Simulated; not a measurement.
Consider a (001) superlattice of 6 double layers of ZnSe and 6 of HgS (both in the zinc blende type), in-plane lattice that of ZnSe; the cell holds Zn6Se6Hg6S6; its two interfaces are unlike, and offsets are their mean (HgS held in this type, which need not be the stable form).

Level of theory: PBE (plane waves to 420 eV, PAW). No spin–orbit coupling; with elements this heavy it can move edges by tenths of an eV. Its k-point mesh 8×8×1, Fermi–Dirac width 0.01 eV.

Predict its period and gap.

The period is 36.27 Å, the in-plane lattice vector is 4.054 Å and the strain of bulk HgS held on this lattice, in plane and along the normal is -4.32 %, then +6.12 %. The PBE gap of the superlattice over the mesh and listed points off it is under 0.05 eV, a closing that PBE's small gaps can cause and the slope of the mean potential energy in ZnSe is -0.5 MV/cm × e. The slope of the mean potential energy in HgS is +0.3 MV/cm × e.
